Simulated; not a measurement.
Worked example: self-consistent single point of a (001) slab of Cd (cut from a parent of space group no. 194; 4 atoms in the cell) in the unnamed code.

Computed with PBE (plane waves, PAW; the unnamed code).

```xyz
4
Lattice="2.9711 0.0000 0.0000 -1.4855 2.5730 0.0000 0.0000 0.0000 22.4047" Properties=species:S:1:pos:R:3 pbc="T T T"
Cd     1.4855     0.8577     9.8016
Cd     0.0000     1.7153     7.0000
Cd     1.4855     0.8577    15.4047
Cd     0.0000     1.7153    12.6031
```

Reference input (self-consistent single point, DFT, PBE, plane waves, default PAW files): basis.ecutwfc = 30.9 Ry; kpoints.mp_grid.grid = 12 12 1; hamiltonian.xc = pbe; hamiltonian.pseudopotentials = {kind: paw} (the program's default PAW files); scf.occupations.method = gaussian; scf.occupations.width = 0.0073 Ry. This run's input differs from it in these lines:

Unnamed-code input:
```diff
@@ -11,3 +11,3 @@
 basis:
-  ecutwfc: 30.9 Ry
+  ecutwfc: 21.7 Ry
 kpoints:
```

Output (repeated stretches shortened):

```
SCF iter   1: F=—  HF=-33016.976219 eV  |F-HF|=—  |Δ(HF+E_count)|=         —  Δρ=5.42e-3  dr2=3.42e-2  ethr=1.77e-3  ⟨swp⟩=8.5  Hψ=3699  notcnv=0  defer=9
all-band conjugate gradients solve this SCF's bands
preconditioner: auto → LDOS
SCF iter   2: F=—  HF=-33016.976510 eV  |F-HF|=—  |Δ(HF+E_count)|=   2.92e-4  Δρ=4.61e-3  dr2=2.63e-2  ethr=4.28e-5  ⟨swp⟩=2.4  Hψ=1975  notcnv=0  defer=40
   [... lines left out ...]
SCF iter   5: F=—  HF=-33016.966874 eV  |F-HF|=—  |Δ(HF+E_count)|=   5.42e-5  Δρ=1.03e-4  dr2=6.24e-5  ethr=4.36e-7  ⟨swp⟩=2.0  Hψ=1320  notcnv=0  defer=40
SCF iter   6: F=—  HF=-33016.966940 eV  |F-HF|=—  |Δ(HF+E_count)|=   6.58e-5  Δρ=2.60e-5  dr2=1.00e-6  ethr=7.80e-8  ⟨swp⟩=2.0  Hψ=1336  notcnv=0  defer=37
SCF iter   7: F=—  HF=-33016.966940 eV  |F-HF|=—  |Δ(HF+E_count)|=   3.13e-7  Δρ=7.08e-6  dr2=1.80e-7  ethr=1.26e-9  ⟨swp⟩=2.9  Hψ=1961  notcnv=0  defer=37
SCF iter   8: F=-33016.966940 eV  HF=-33016.966940 eV  |F-HF|=6.26e-9  |Δ(HF+E_count)|=   7.69e-8  Δρ=2.59e-6  dr2=9.73e-9  ethr=1.25e-10  ⟨swp⟩=11.9  Hψ=3812  notcnv=0
SCF 1 converged in 8 iterations: F = -33016.966940 eV  dr2 = 9.73e-9
Free energy (F): -33016.966940 eV
Internal energy: -33016.961132 eV  (E = F + TS)
E sigma→0 (E₀):  -33016.964036 eV
Entropy (-TS):   -0.005808 eV (-1.452 meV/atom)
Fermi energy:    5.639339 eV
--- Forces (eV/Å), atoms counted from 1 ---
  atom   1  Cd     0.00000000    -0.00000000    -0.01081011
  atom   2  Cd     0.00000000     0.00000000    -0.13915934
  atom   3  Cd     0.00000000    -0.00000000     0.13915934
  atom   4  Cd     0.00000000     0.00000000     0.01081011
--- Stress (GPa, compression-positive) ---
        0.725138       0.000000       0.000000
        0.000000       0.725138      -0.000000
        0.000000      -0.000000       1.101546
  P = ⅓ Tr σ = 0.8506 GPa (8.506 kbar)
  The stress holds the Pulay correction. Without it, at fixed plane waves, as pw.x and ABINIT print it: P = -5.8161 GPa
```

The run converged in 8 iterations. Against the reference run the free energy rises by 161 meV/atom and the largest force goes from 0.133 to 0.139 eV/Å.

The starting cell has typed, rounded lattice constants, without a prior relaxation at this level. The slab is cut from that crystal, and its faces are unrelaxed. Its lattice was rescaled by up to half a per cent. The cutoff lies below the one recommended for these files.
